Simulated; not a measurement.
All numbers come from Kohn–Sham DFT with the PBE functional, run with PAW and 420 eV plane waves, no SOC.

One of the cells below gave these results:

* **Band gap**: 0.85 eV
* **Gap character**: direct at X

Cell A:

```xyz
5
Lattice="3.5903 0.0000 0.0000 0.0000 3.5903 0.0000 0.0000 0.0000 3.5903" Properties=species:S:1:pos:R:3 pbc="T T T"
Pb     0.0000     0.0000     0.0000
Ti     1.7951     1.7951     1.7951
O      0.0000     1.7951     1.7951
O      1.7951     1.7951     0.0000
O      1.7951     0.0000     1.7951
```

Cell B:

```xyz
5
Lattice="3.9445 0.0000 0.0000 0.0000 3.9445 0.0000 0.0000 0.0000 3.9445" Properties=species:S:1:pos:R:3 pbc="T T T"
Pb     0.0000     0.0000     0.0000
Ti     1.9722     1.9722     1.9722
O      0.0000     1.9722     1.9722
O      1.9722     1.9722     0.0000
O      1.9722     0.0000     1.9722
```

Cell C:

```xyz
5
Lattice="3.8704 0.0000 0.0000 0.0000 3.8704 0.0000 0.0000 0.0000 3.8704" Properties=species:S:1:pos:R:3 pbc="T T T"
Pb     0.0000     0.0000     0.0000
Ti     1.9352     1.9352     1.9352
O      0.0000     1.9352     1.9352
O      1.9352     1.9352     0.0000
O      1.9352     0.0000     1.9352
```

### Question
Which cell is it?

### Answer
Cell A, TiPbO3 in the cubic perovskite structure (space group Pm-3m, No. 221). The others: cell B has band gap 1.64 eV and gap character indirect, X → Γ; cell C has band gap 1.55 eV and gap character direct at X.

Spin-orbit coupling is missing from the scalar runs, and it is large for Pb. Relaxations keep the symmetry of their start, so a distortion to a lower symmetry or another phase is not found. The cell may lie outside the range where this phase exists. Run without spin polarisation: TiPbO3.
